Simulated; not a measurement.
PbI2 (model structure, from the CdCl2 type, R-3m, No. 166): volume per atom by level of theory

No measured value is used here.

```tsv
level (code)	value (Å³/atom)
PBE	49.43
PBEsol	42.55
PBE-D3(BJ)	42.21
```

Density-functional levels without +SOC have no spin–orbit coupling. The program's density-functional and Hartree–Fock values are scalar-relativistic unless marked +SOC, with PAW data made under PBE.

A model structure was made by putting elements into a prototype or built by hand; it is no filed structure, need not be a known phase, and can be a saddle point held by its symmetry.

The program is a first-principles code.
